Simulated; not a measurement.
# B4C (1 1 0) on silicon (1 1 1) (film strained to the substrate, started from cuts of the bulks and a machine-learned relaxation; slabs Si60 and B80C24, which can lie off the formulas; boron carbide is idealised)

A periodic stack without vacuum, B4C (1 1 0) on silicon (1 1 1) (film strained to the substrate, started from cuts of the bulks and a machine-learned relaxation; slabs Si60 and B80C24, which can lie off the formulas; boron carbide is idealised): substrate slab Si60, film B80C24, surface cells [[0, -2], [3, -3]] and [[1, 0], [3, 2]], film strained by -4.2 and +2.8 %, outermost planes Si/Si and BC/BC as cut, which need not be the usual terminations and can put a slab off its formula.

The start was prepared with a machine-learned potential, and the result is one local minimum, with the in-plane cell held and forces under 0.04 eV/Å; the film can end far from its bulk form.

Level of theory: PBE (plane waves to 420 eV, PAW). Scalar-relativistic, without spin–orbit coupling; the runs are not spin-polarised; PBE gaps are too small against experiment. Its k-point mesh 4×3×1, Fermi–Dirac width 0.05 eV.

| Property | Result |
|---|---|
| interface area | 77.7 Å² |
| period | 25.97 Å |
| heights between the nearest atoms of the two slabs at the two interfaces | 0.70 and 0.44 Å |
| B–Si contacts across the interfaces within 1.22 times the sum of covalent radii | 26, mean 2.12 Å |
| C–Si contacts across the interfaces within 1.22 times the sum of covalent radii | 8, mean 1.96 Å |

```
CELL_PARAMETERS angstrom
      7.73575     0.00000     0.00735
      5.80177    10.04906     0.02084
     -1.58511     2.26963    25.97152
ATOMIC_POSITIONS crystal
  Si 0.42684 0.34629 0.04042
  Si 0.71326 0.37131 0.02072
  Si 0.17108 0.75233 0.02243
  Si 0.89868 0.71237 0.03335
  Si 0.27080 0.06993 0.00941
  Si 0.79989 0.08923 0.01725
  Si 0.30595 0.38778 0.11971
  Si 0.79730 0.38543 0.10896
  Si 0.29321 0.72556 0.11103
  Si 0.81007 0.71801 0.11627
  Si 0.31261 0.05130 0.10285
  Si 0.81744 0.05085 0.10884
  Si 0.99530 0.15511 0.13857
  Si 0.49154 0.15255 0.13878
  Si 0.97511 0.48887 0.14268
  Si 0.48284 0.49545 0.14376
  Si 0.98310 0.82516 0.14577
  Si 0.47869 0.82678 0.13922
  Si 0.02849 0.13293 0.23041
  Si 0.52707 0.13015 0.23032
  Si 0.01979 0.46557 0.23421
  Si 0.52381 0.47004 0.23413
  Si 0.02059 0.80427 0.23563
  Si 0.52029 0.80262 0.23205
  Si 0.69889 0.90553 0.26502
  Si 0.20141 0.90623 0.26438
  Si 0.70399 0.23653 0.25948
  Si 0.20714 0.23514 0.26217
  Si 0.69790 0.57445 0.26525
  Si 0.19840 0.57314 0.26223
  Si 0.73429 0.88554 0.35648
  Si 0.23343 0.88491 0.35566
  Si 0.73925 0.21437 0.35068
  Si 0.24291 0.21394 0.35341
  Si 0.72921 0.55309 0.35670
  Si 0.23313 0.55387 0.35315
  Si 0.40525 0.65785 0.38861
  Si 0.91322 0.65529 0.38401
  Si 0.41285 0.98568 0.38695
  Si 0.91423 0.98974 0.38792
  Si 0.41771 0.32407 0.38013
  Si 0.91607 0.31872 0.38031
  Si 0.42931 0.63866 0.48171
  Si 0.93731 0.64017 0.47429
  Si 0.45057 0.95990 0.47838
  Si 0.95143 0.96656 0.48146
  Si 0.45698 0.30105 0.47043
  Si 0.95086 0.29874 0.47073
  Si 0.12817 0.40803 0.49452
  Si 0.63353 0.40504 0.50455
  Si 0.09859 0.74166 0.51634
  Si 0.63116 0.72897 0.51083
  Si 0.13237 0.07268 0.51104
  Si 0.61689 0.07461 0.50233
  Si 0.14654 0.33587 0.58036
  Si 0.77263 0.42551 0.58410
  Si 0.98847 0.79712 0.60578
  Si 0.74620 0.63325 0.59905
  Si 0.23933 0.09730 0.59854
  Si 0.49062 0.15039 0.57959
  B  0.10819 0.62704 0.65349
  B  0.60420 0.14247 0.64885
  B  0.08385 0.26053 0.64901
  B  0.58735 0.75806 0.65065
  B  0.18010 0.37127 0.65123
  B  0.69262 0.86298 0.64593
  B  0.00234 0.53064 0.65001
  B  0.51768 0.02470 0.64529
  B  0.48756 0.51108 0.69875
  B  0.99555 0.00140 0.70249
  B  0.49043 0.11924 0.70013
  B  0.98753 0.61626 0.70416
  B  0.88017 0.36876 0.75508
  B  0.38330 0.86948 0.75705
  B  0.89002 0.97918 0.75676
  B  0.38719 0.48084 0.75485
  B  0.24003 0.25242 0.70150
  B  0.74181 0.75711 0.70232
  B  0.73391 0.37252 0.69976
  B  0.24211 0.86926 0.70194
  B  0.42975 0.28237 0.68076
  B  0.94313 0.77385 0.68486
  B  0.53832 0.34614 0.71915
  B  0.04810 0.84065 0.72251
  B  0.97712 0.09390 0.75651
  B  0.47610 0.59438 0.75533
  B  0.79018 0.25617 0.75433
  B  0.29611 0.75479 0.75691
  B  0.20128 0.02143 0.72197
  B  0.69890 0.52232 0.72129
  B  0.77755 0.60221 0.68420
  B  0.27666 0.09936 0.68015
  B  0.28098 0.22827 0.80968
  B  0.78303 0.73052 0.81115
  B  0.28115 0.84436 0.81169
  B  0.77753 0.34389 0.80893
  B  0.67017 0.09496 0.86489
  B  0.17359 0.59260 0.86540
  B  0.68226 0.70537 0.86593
  B  0.17816 0.20355 0.86393
  B  0.03210 0.97979 0.81163
  B  0.52983 0.48064 0.80900
  B  0.52997 0.09269 0.81003
  B  0.02930 0.59435 0.81099
  B  0.22673 0.00660 0.79147
  B  0.72671 0.50640 0.79052
  B  0.33681 0.06557 0.83036
  B  0.83383 0.56834 0.83031
  B  0.77185 0.81781 0.86639
  B  0.26258 0.31837 0.86429
  B  0.58710 0.97918 0.86566
  B  0.08407 0.47970 0.86500
  B  0.99319 0.74676 0.83149
  B  0.48875 0.24752 0.82912
  B  0.56723 0.32728 0.78946
  B  0.07127 0.82585 0.79196
  B  0.07273 0.95776 0.92230
  B  0.56902 0.46287 0.91306
  B  0.07788 0.56084 0.92183
  B  0.57072 0.07076 0.92000
  B  0.48142 0.81553 0.97591
  B  0.95862 0.31379 0.96577
  B  0.46147 0.44221 0.96623
  B  0.97267 0.92665 0.97527
  B  0.82459 0.70520 0.92143
  B  0.31331 0.20554 0.91939
  B  0.32884 0.82031 0.92224
  B  0.80452 0.32168 0.91206
  B  0.02478 0.72676 0.90213
  B  0.50728 0.23375 0.89841
  B  0.13861 0.79023 0.94020
  B  0.60850 0.30547 0.93195
  B  0.55959 0.54239 0.96833
  B  0.04310 0.05527 0.97552
  B  0.40264 0.70309 0.97748
  B  0.84116 0.21953 0.96964
  B  0.78245 0.46840 0.93444
  B  0.29316 0.97101 0.94201
  B  0.36276 0.05167 0.89965
  B  0.86483 0.55115 0.89997
  C  0.32498 0.60608 0.65312
  C  0.83920 0.09070 0.65502
  C  0.83933 0.31556 0.64739
  C  0.36601 0.79909 0.65530
  C  0.84290 0.19742 0.64231
  C  0.27431 0.73437 0.63289
  C  0.13135 0.30877 0.75547
  C  0.63123 0.81249 0.75696
  C  0.63926 0.03791 0.75528
  C  0.14008 0.53447 0.75759
  C  0.63585 0.92499 0.75645
  C  0.13529 0.42192 0.75678
  C  0.92373 0.03359 0.86686
  C  0.41514 0.54369 0.86097
  C  0.43085 0.76594 0.86679
  C  0.93065 0.25947 0.86181
  C  0.42210 0.65521 0.86328
  C  0.92538 0.14718 0.86384
  C  0.71452 0.77181 0.97200
  C  0.19624 0.24626 0.97427
  C  0.24122 0.45610 0.96806
  C  0.71636 0.99729 0.97210
  C  0.26771 0.33528 0.98880
  C  0.73994 0.87617 0.99248
```
